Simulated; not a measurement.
**A computed series for TeO2: pressure series**

Take TeO₂ (space group P2_12_12_1, No. 19; a = 4.293 Å, b = 4.942 Å, c = 8.564 Å) as the base.

Cell and atoms are relaxed at each pressure.

All numbers come from PBEsol (PAW; 420 eV plane waves; no spin-orbit coupling).

Candidates:
(a) pressure −1 GPa
(b) pressure −2 GPa
(c) pressure 0.3 GPa

Before the change:

| Property | Value |
|---|---|
| Width of the top valence band | 0.54 eV |

**Question.** Order them by width of the top valence band, highest first.

**Answer.** (b) pressure −2 GPa (0.73 eV), (a) pressure −1 GPa (0.59 eV), (c) pressure 0.3 GPa (0.54 eV)

Spin-orbit coupling, missing from the scalar runs, can matter with Te. The levels and masses belong to the bands next to the band gap. Load acts through the strain it causes; cell and atoms are relaxed under it. Stability against distortions was not tested.
